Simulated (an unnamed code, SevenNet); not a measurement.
For SnO2 (P4₂/mnm, No. 136, 6 atoms in the cell; start mp-550172), the machine-learned potential SevenNet-l3i5 (trained on PBE and PBE+U data) gives:

lattice constant a: 4.830 Å
c axis length: 3.243 Å

What does r²SCAN-D4 (plane waves, PAW; the unnamed code) give for the same quantities?


- lattice constant a: 4.748 Å (falls by 1.7 %)
- lattice parameter c: 3.197 Å (shrinks by 1.4 %)

Changes are worked out from the printed values.

Unless a cell is named, each level is at its own relaxed cell (SevenNet-l3i5 12.61, r²SCAN-D4 12.01 Å³/atom).

Caveats: the relaxation could not lower the start's symmetry, so the cell can be a saddle point above a distorted one (r²SCAN-D4). The unnamed code's density-functional and Hartree–Fock values are scalar-relativistic unless marked +SOC, with PAW data made under PBE.

A start named mp-… is a Materials Project structure, which need not be a measured phase.
